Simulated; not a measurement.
The reference is Cs in the bcc (W type) structure (space group Im-3m, No. 229; a = 6.0106 Å).

The other end (x = 1) is Na in the bcc (W type) structure (space group Im-3m, No. 229): 36.24 Å³/atom, gap zero.

Calculations: PBEsol, PAW, 420 eV (no spin-orbit coupling).

One thing is altered: a fraction x = 0.75 of the Cs sites is given to Na, ordered in a cell of 4 atoms (starting symmetry R-3m) and fully relaxed.

Starting cell:

```
CsNa3
1.0
   -2.38583     2.38583     2.38583
   -2.38583    -7.15749     2.38583
    7.15749     2.38583     2.38583
Cs Na
1 3
Direct
  0.00000   0.00000   0.00000
  0.50000   0.50000   0.00000
  0.00000   0.50000   0.50000
  0.50000   0.00000   0.50000
```

Problem. What happens to the mixing energy and deviation of the volume from the linear?

Solution. The mixing energy comes out as +0.09 eV/atom (to 0.01 eV only: unlike meshes or grids); the deviation of the volume from the linear (Vegard-type) interpolation is -8.5 %.

These are small ordered cells, not random alloys; other orderings at the same x differ. Stability against distortions was not tested. All final runs are without spin polarisation.
